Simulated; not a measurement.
Base system: ZnInGaO4 (space group R3m, No. 160), a hypothetical ordered cell with Ga and Zn on separate layers; the real crystal mixes them on one site.

```xyz
7
Lattice="1.6553 0.9557 8.5874 -1.6553 0.9557 8.5874 0.0000 -1.9114 8.5874" Properties=species:S:1:pos:R:3 pbc="T T T"
In     0.0000     0.0000    25.6830
Ga     0.0000     0.0000     5.4847
Zn     0.0000     0.0000    20.1268
O      0.0000     0.0000     3.5168
O      0.0000     0.0000    22.6442
O      0.0000     0.0000     7.4357
O      0.0000     0.0000    18.1571
```

Cartesian axes are those of the cell as printed.

Level of theory: DFT with r2SCAN, PAW potentials and a 500 eV plane-wave cutoff, scalar-relativistic without spin-orbit coupling.

Modification: the cell is scaled by 1.0222 in all directions, atoms relaxed at fixed cell.

Problem. Predict the stress tensor and what it implies for the stiffness.

Solution. Stress of the strained cell less that of the base (GPa, compression positive):
```
 -10.31    0.00    0.00
   0.00  -10.31    0.00
   0.00    0.00  -10.15
```

Then B = −ΔP/(ΔV/V₀) with ΔV/V₀ = 0.0681 gives secant stiffness values (nonlinear terms included at this strain): B (at held cell shape, above the free-shape value) ≈ 151 GPa.

As a check, the harmonic strain energy −½ V₀ Δσ:ε is 25 meV/atom; the computed energy rise is 27 meV/atom.

Stability against distortions was not tested.
